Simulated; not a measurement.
Step 2 of the relaxation of Ru vacancy + Si on the Ru site in hcp Ru, charge 0: positions (Å) and forces (eV/Å). Computed with PBE, PAW (plane waves to 420 eV). 4×4×4 shifted k-points, no spin polarisation. The relaxation began from host sites. No random moves were made, so the site's symmetry is held.

```
47
Lattice="8.1642 0.0000 0.0000 0.0000 9.4272 0.0000 0.0000 0.0000 8.5861" Properties=species:S:1:pos:R:3:forces:R:3 pbc="T T T"
Ru     0.0013     3.1096     3.2118    0.0070    0.0555   -0.0333
Ru     1.3308     0.8147     3.2279    0.1277   -0.0643   -0.0462
Si     1.3519     3.9404     1.0733   -0.0489    0.0940    0.0000
Ru     0.0043     1.5676     5.3663   -0.0419    0.0151    0.0000
Ru     0.0013     3.1096     7.5208    0.0070    0.0555    0.0333
Ru     1.3308     0.8147     7.5047    0.1277   -0.0643    0.0462
Ru     1.3493     3.9120     5.3663    0.0235    0.0388    0.0000
Ru    -0.0115     6.2874     1.0733    0.1071   -0.0661    0.0000
Ru    -0.0032     7.8780     3.2204   -0.0134   -0.1454    0.0197
Ru     1.3613     5.4875     3.2382    0.0424    0.0862   -0.0754
Ru     1.3457     8.6623     1.0733    0.0589   -0.0790    0.0000
Ru    -0.0013     6.2992     5.3663    0.0213   -0.0459    0.0000
Ru    -0.0032     7.8780     7.5123   -0.0134   -0.1454   -0.0197
Ru     1.3613     5.4875     7.4944    0.0424    0.0862    0.0754
Ru     1.3588     8.6661     5.3663    0.0043   -0.0866    0.0000
Ru     2.7333     1.5529     1.0733    0.0454    0.0164    0.0000
Ru     2.6886     3.1388     3.2270    0.1496    0.0186   -0.1085
Ru     4.0809     0.7727     3.2269    0.0055    0.0100   -0.0234
Ru     4.1135     3.9466     1.0733   -0.0776   -0.1225    0.0000
Ru     2.7135     1.5581     5.3663    0.0148    0.0803    0.0000
Ru     2.6886     3.1388     7.5056    0.1496    0.0186    0.1085
Ru     4.0809     0.7727     7.5057    0.0055    0.0100    0.0234
Ru     4.0862     3.9141     5.3663    0.0010    0.1091    0.0000
Ru     2.7236     6.3135     1.0733    0.0103   -0.1037    0.0000
Ru     2.7134     7.8594     3.2212    0.0518   -0.0837   -0.0088
Ru     4.0831     5.5041     3.2279    0.0296    0.0793   -0.0002
Ru     4.0562     8.6429     1.0733    0.0349    0.0304    0.0000
Ru     2.7208     6.2898     5.3663    0.0257   -0.0202    0.0000
Ru     2.7134     7.8594     7.5114    0.0518   -0.0837    0.0088
Ru     4.0831     5.5041     7.5047    0.0296    0.0793    0.0002
Ru     4.0799     8.6384     5.3663    0.0026   -0.0572    0.0000
Ru     5.4095     1.5435     1.0733    0.0320    0.1752    0.0000
Ru     5.4587     3.1310     3.2208   -0.1182    0.0679    0.0096
Ru     6.8348     0.8010     3.2111   -0.1201   -0.0449   -0.0447
Ru     6.7920     3.9101     1.0733    0.0599    0.1346    0.0000
Ru     5.4517     1.5649     5.3663   -0.0315    0.0355    0.0000
Ru     5.4587     3.1310     7.5118   -0.1182    0.0679   -0.0096
Ru     6.8348     0.8010     7.5215   -0.1201   -0.0449    0.0447
Ru     6.8268     3.9106     5.3663   -0.1315    0.0761    0.0000
Ru     5.4856     6.2887     1.0733   -0.1376   -0.1550    0.0000
Ru     5.4462     7.8533     3.2211   -0.0451   -0.0702    0.0074
Ru     6.8153     5.5025     3.2379   -0.0672    0.0272   -0.0170
Ru     6.8247     8.6368     1.0733   -0.0683    0.0832    0.0000
Ru     5.4496     6.2717     5.3663   -0.0268    0.0353    0.0000
Ru     5.4462     7.8533     7.5115   -0.0451   -0.0702   -0.0074
Ru     6.8153     5.5025     7.4947   -0.0672    0.0272    0.0170
Ru     6.7974     8.6596     5.3663    0.0233   -0.0602    0.0000
```

The cell's energy here lies 0.020 eV above the relaxed end, reached after 5 steps.
